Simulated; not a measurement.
## Worked sum: energy change on adding H to slab B from H2 (gas)

Consider the energy change on adding H to slab B from H2 (gas). Reaction: cell B + 1/2 H2 (gas) → cell A. A negative value means that the right-hand side lies lower.

A: a slab of TiN (rock salt, Fm-3m) cut along (100), 11 atoms, square cell of 3.00 Å (9.0 Å²), symmetry P4mm within 0.02 Å, 10.0 Å thick under 16 Å of vacuum, in-plane vectors held at the crystal's; planes from bottom to top: TiN × 4 | Ti | N | H, its two faces unlike (dipole correction applied); added, foreign or displaced atoms, above the top plane: H bound to 1 N at 1.05 Å; partly filled levels (a metallic host or states in the gap) with PBE; against B it holds H more, on a cell with two atoms a plane. Spin state of A with PBE: run without spin.

B: a slab of TiN (rock salt, Fm-3m) cut along (100), 10 atoms, square cell of 3.00 Å (9.0 Å²), symmetry P4/mmm within 0.02 Å, 8.6 Å thick under 16 Å of vacuum, in-plane vectors held at the crystal's; planes from bottom to top: TiN × 5; all atoms within 0.5 Å of the crystal's sites, in a cell too small to show a reconstruction; partly filled levels (a metallic host or states in the gap) with PBE; spin state with PBE: no moments.

Setting: static, neutral cells (PAW) whose structures rest at the PBE level. The program runs with its PAW set soft_1. Other levels take these structures. The lattices are those relaxed with PBE, so at other levels the solids can be strained, which adds to the spread. A dispersion term (D3(BJ), or D4 for r2SCAN) was computed beside these levels and is taken off wherever the name lacks it. Cell A has symmetry P4mm within 0.02 Å and got no random move, so less symmetric positions, which may lie lower, weren't tried.

Total energies of the cells in eV, at zero smearing width. They compare only within one column; the weights balance every element.

```json
[
 {"cell": "A: TiN(100) slab with H", "atoms": "11", "weight": "+1", "r2SCAN": "-14478.77444", "LDA": "-14153.71594"},
 {"cell": "B: TiN(100) slab", "atoms": "10", "weight": "−1", "r2SCAN": "-14463.72241", "LDA": "-14138.75627"},
 {"cell": "H2 (gas)", "atoms": "2", "weight": "−1/2", "r2SCAN": "-31.88931", "LDA": "-30.95334"}
]
```

r2SCAN: (-14478.77444) − (-14463.72241) − 1/2 × (-31.88931) = 0.893 eV.

LDA: (-14153.71594) − (-14138.75627) − 1/2 × (-30.95334) = 0.517 eV.

What follows from the r2SCAN value: Per mole of the reaction as written, 0.893 eV × 96.485 = 86.2 kJ.
